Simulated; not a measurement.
**TaC, point defects**

Base system: a 24-atom supercell of TaC in the rock salt structure (space group Fm-3m, No. 225) at its relaxed geometry.

```yaml
crystal:
  lattice:
    - [0.00000, 4.44004, 4.44004]
    - [4.44004, -4.44004, 4.44004]
    - [4.44004, 4.44004, 0.00000]
  atoms:
    - { symbol: C, position: [0.00000, 0.00000, 0.00000] }
    - { symbol: C, position: [0.00000, 0.00000, 0.50000] }
    - { symbol: C, position: [0.16667, 0.33333, 0.16667] }
    - { symbol: C, position: [0.16667, 0.33333, 0.66667] }
    - { symbol: C, position: [0.33333, 0.66667, 0.33333] }
    - { symbol: C, position: [0.33333, 0.66667, 0.83333] }
    - { symbol: C, position: [0.50000, 0.00000, 0.00000] }
    - { symbol: C, position: [0.50000, 0.00000, 0.50000] }
    - { symbol: C, position: [0.66667, 0.33333, 0.16667] }
    - { symbol: C, position: [0.66667, 0.33333, 0.66667] }
    - { symbol: C, position: [0.83333, 0.66667, 0.33333] }
    - { symbol: C, position: [0.83333, 0.66667, 0.83333] }
    - { symbol: Ta, position: [0.33333, 0.16667, 0.33333] }
    - { symbol: Ta, position: [0.33333, 0.16667, 0.83333] }
    - { symbol: Ta, position: [0.50000, 0.50000, 0.50000] }
    - { symbol: Ta, position: [0.50000, 0.50000, 0.00000] }
    - { symbol: Ta, position: [0.66667, 0.83333, 0.66667] }
    - { symbol: Ta, position: [0.66667, 0.83333, 0.16667] }
    - { symbol: Ta, position: [0.83333, 0.16667, 0.33333] }
    - { symbol: Ta, position: [0.83333, 0.16667, 0.83333] }
    - { symbol: Ta, position: [0.00000, 0.50000, 0.50000] }
    - { symbol: Ta, position: [0.00000, 0.50000, 0.00000] }
    - { symbol: Ta, position: [0.16667, 0.83333, 0.66667] }
    - { symbol: Ta, position: [0.16667, 0.83333, 0.16667] }
```

One neutral defect a cell, atoms relaxed at fixed cell.

All numbers come from PBEsol, no spin-orbit coupling.

| case | largest displacement of a host atom from its site in the perfect cell | pressure |
|---|---|---|
| perfect supercell | – | -0.1 GPa |
| Ge on a C site | 0.17 Å | 16.0 GPa |
| Ta vacancy | 0.11 Å | -3.3 GPa |
| Mo on a C site (Mo itself relaxed far off the site's centre) | 0.48 Å | 22.2 GPa |
| Li interstitial (started 1.92 Å from the nearest host atom), symmetric start | 0.24 Å | 10.4 GPa |

In so small a cell the defect repeats every few ångströms: this is an ordered compound, not a dilute defect. Defects with a symmetric start kept the site's symmetry and may sit on a saddle; the others started slightly shaken. All final runs are without spin polarisation. An odd electron count without spin: Ta11C12 and LiTa12C12.
